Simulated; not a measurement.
Take Se (space group P3_121, No. 152; made of chains) as the base.

```cif
data_Se3
_chemical_formula_sum 'Se3'
_space_group_name_H-M_alt 'P 1'
_space_group_IT_number 1
_cell_length_a 4.52940
_cell_length_b 4.52940
_cell_length_c 5.04244
_cell_angle_alpha 90.000
_cell_angle_beta 90.000
_cell_angle_gamma 120.000
loop_
_space_group_symop_operation_xyz
  'x, y, z'
loop_
_atom_site_label
_atom_site_type_symbol
_atom_site_fract_x
_atom_site_fract_y
_atom_site_fract_z
_atom_site_occupancy
Se1 Se 0.21841 0.00000 0.83333 1
Se2 Se 0.00000 0.21841 0.16667 1
Se3 Se 0.78159 0.78159 0.50000 1
```

Calculations: plane-wave PAW DFT at the PBE level (unnamed code 420 eV), no SOC, earlier PAW set.

Base values:

- Gap character = indirect, L → H
- Width of the top valence band = 1.28 eV

Perturbation: an isotropic linear strain of −3.31 %, atoms relaxed at fixed cell.

Q: What does the calculation give for the gap character after the change?

A: The gap character becomes indirect, from L to a point on the Γ–A line, 0.88 of the way to A (base: indirect, L → H).

Q: What happens to the width of the top valence band?

A: The width of the top valence band rises by 0.45 eV, from 1.28 eV to 1.73 eV.

No phonon test of stability was made. No dispersion term is included, though the crystal is made of layers, chains or molecules, so its spacings can come out too wide.
